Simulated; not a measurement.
Take La2O3 (space group P-3m1, No. 164; a = 3.9404 Å, c = 6.1880 Å) as the base.

The values are results of PBE (plane waves to 420 eV, PAW, scalar-relativistic without spin-orbit coupling), not measurements.

Before the change:

| Quantity | Result |
|---|---|
| Gap between the host's bands | 3.83 eV |
| Gap character | indirect, L → M |

Modification: hole doping at 2.0×10^21 cm⁻³ (0.166 per cell), with a uniform compensating background at fixed cell with the atoms relaxed, and a 300 K Fermi–Dirac width.

Q: Predict the new Fermi level from band edge.

A: The Fermi level relative to the doped band's edge (positive inside the band; to 0.05 eV) amounts to +0.05 eV.

Q: Estimate the effect on the gap between the host's bands.

A: The gap between the host's bands rises by 0.11 eV, from 3.83 eV to 3.94 eV.

Q: What does the calculation give for the gap character after the change?

A: The gap character goes from indirect, L → M to indirect, H–A (29 % along) → M.

Charged cell with a jellium background: band edges are those of the host's band count, energies are not comparable with the neutral cell, and many-body gap narrowing is missing. The run was not spin-polarised, so magnetism of the holes was not tested, nor was stability against distortions.

The program is an electronic-structure code.
